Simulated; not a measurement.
A run of CsPbCl$_{3}$ (5 GPa uniaxial tension along z) with the program, PBEsol, PAW, cutoff 420 eV, no spin-orbit coupling.

Input:
```yaml
crystal:
  lattice:
    - [5.6187540461, 0, 0]
    - [0, 5.6187540461, 0]
    - [0, 0, 5.6187540461]
  atoms:
    - { symbol: Cs, position: [0, 0, 0] }
    - { symbol: Pb, position: [0.5, 0.5, 0.5] }
    - { symbol: Cl, position: [0, 0.5, 0.5] }
    - { symbol: Cl, position: [0.5, 0.5, 0] }
    - { symbol: Cl, position: [0.5, 0, 0.5] }
basis: { ecutwfc: 420, ecutrho_ratio: 4, xc_grid: 2, fft_grid_basis: typed }
kpoints: { mp_grid: { grid: [6, 6, 6] } }
hamiltonian:
  xc: pbesol
  dispersion: none
  pseudopotentials: { kind: paw }
scf: { occupations: { method: fermi_dirac, width: 0.05 } }
relax: { f_tol: 0.005, max_steps: 50, cell: { stress_tol: 0.01, sigma_target: [0, 0, -5, 0, 0, 0] } }
output: { forces: true, stress: true }
checkpoint: { write: state.ck, write_every: 1000 }
```

Last progress lines:
```
SCF iter  10: F=-20528.689287 eV  HF=-20528.689287 eV  |F-HF|=7.28e-12  |Δ(HF+E_count)|=  1.09e-11  Δρ=5.18e-9  dr2=1.82e-13  ethr=1.00e-12  ⟨swp⟩=4.8  Hψ=4689  notcnv=0
SCF iter   1: F=—  HF=-20528.695476 eV  |F-HF|=—  |Δ(HF+E_count)|=         —  Δρ=3.45e-4  dr2=3.00e-3  ethr=7.19e-6  ⟨swp⟩=2.1  Hψ=7463  notcnv=0
SCF iter   2: F=—  HF=-20528.695203 eV  |F-HF|=—  |Δ(HF+E_count)|=   2.73e-4  Δρ=1.82e-4  dr2=8.14e-4  ethr=6.82e-6  ⟨swp⟩=2.8  Hψ=1657  notcnv=0
SCF iter   3: F=—  HF=-20528.695584 eV  |F-HF|=—  |Δ(HF+E_count)|=   3.81e-4  Δρ=9.04e-5  dr2=6.93e-5  ethr=1.85e-6  ⟨swp⟩=3.2  Hψ=1874  notcnv=0
SCF iter   4: F=—  HF=-20528.695585 eV  |F-HF|=—  |Δ(HF+E_count)|=   2.50e-7  Δρ=1.93e-5  dr2=2.99e-6  ethr=1.57e-7  ⟨swp⟩=2.4  Hψ=2085  notcnv=0  defer=1
SCF iter   5: F=—  HF=-20528.695626 eV  |F-HF|=—  |Δ(HF+E_count)|=   4.11e-5  Δρ=2.31e-6  dr2=4.35e-8  ethr=6.79e-9  ⟨swp⟩=2.0  Hψ=1939  notcnv=0  defer=1
SCF iter   6: F=—  HF=-20528.695626 eV  |F-HF|=—  |Δ(HF+E_count)|=   6.38e-8  Δρ=9.01e-7  dr2=5.06e-9  ethr=9.89e-11  ⟨swp⟩=2.1  Hψ=1902  notcnv=0  defer=1
SCF iter   7: F=—  HF=-20528.695626 eV  |F-HF|=—  |Δ(HF+E_count)|=   1.09e-9  Δρ=2.40e-7  dr2=4.11e-10  ethr=1.15e-11  ⟨swp⟩=2.0  Hψ=1623  notcnv=0  defer=1
SCF iter   8: F=—  HF=-20528.695626 eV  |F-HF|=—  |Δ(HF+E_count)|=  2.58e-10  Δρ=4.36e-8  dr2=1.18e-11  ethr=1.00e-12  ⟨swp⟩=2.0  Hψ=1651  notcnv=0  defer=1
SCF iter   9: F=-20528.695626 eV  HF=-20528.695626 eV  |F-HF|=3.64e-12  |Δ(HF+E_count)|=  1.46e-11  Δρ=8.22e-9  dr2=3.81e-13  ethr=1.00e-12  ⟨swp⟩=5.8  Hψ=4916  notcnv=0
```

### Question
By the last step the cell's length along z had gone from 5.62 to 17.10 Å. Did the calculation succeed?

### Answer
Convergence was not reached. The program's message: variable-cell relaxation did not converge after 50 `relax_step` rows, as none of its last 3 fresh-basis SCF(s) at a relaxed cell met both thresholds with a finite energy. The last misses `relax.cell.stress_tol`: largest allowed force component 5.36e-30 eV/Å (`relax.f_tol` 5.00e-3 eV/Å), stress off the target on the free part of the cell 4.99e0 GPa (`relax.cell.stress_tol` 1.00e-2 GPa) […] The forces vanish by symmetry, so they say nothing about the cell. The stress is what failed: the load pulled the crystal apart along z, and the stretched cell carries almost none of the 5 GPa asked for. No energy, gap or geometry from it is taken as a result.

sigma_target is in GPa, compression positive, in the order xx, yy, zz, yz, xz, xy. Relaxations keep the symmetry that start and load share; stability was not tested.
